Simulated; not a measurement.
## Response to strain in K2Sn2O3

Consider K$_{2}$Sn$_{2}$O$_{3}$ (space group R-3m, No. 166).

```xyz
7
Lattice="3.0108 1.7383 4.6962 -3.0108 1.7383 4.6962 0.0000 -3.4765 4.6962" Properties=species:S:1:pos:R:3 pbc="T T T"
K      0.0000     0.0000     7.0444
K      0.0000     0.0000     0.0000
Sn     0.0000     0.0000     3.4226
Sn     0.0000     0.0000    10.6661
O     -1.5054     0.8691     2.3481
O      0.0000    -1.7383     2.3481
O      1.5054     0.8691     2.3481
```

Cartesian axes are those of the cell as printed.

Strains are applied to the cell and any free atomic positions relax; under biaxial strain the out-of-plane vector relaxes too; under stress the whole cell relaxes.

Levels (PAW): PBEsol (420 eV, no spin-orbit coupling); r2SCAN (500 eV, no spin-orbit coupling); HSE06 (420 eV, no SOC).

Band gaps by level, all at the geometries relaxed with PBEsol:

| case | PBEsol | r2SCAN | HSE06 |
|---|---|---|---|
| base | 0.98 eV | 1.32 eV | 1.70 eV |
| biaxial strain −2.09 %, plane normal [001], relaxed out of plane | 0.87 eV | 1.21 eV | 1.56 eV |
| isotropic strain −2.50 % | 0.73 eV | 1.06 eV | 1.41 eV |
| isotropic strain −2.47 % | 0.73 eV | 1.06 eV | 1.42 eV |
| uniaxial stress, 5 GPa compression along z | 0.77 eV | 1.11 eV | 1.48 eV |

Single points use the geometry relaxed with PBEsol. Beyond what the load breaks, stability against distortions was not tested.
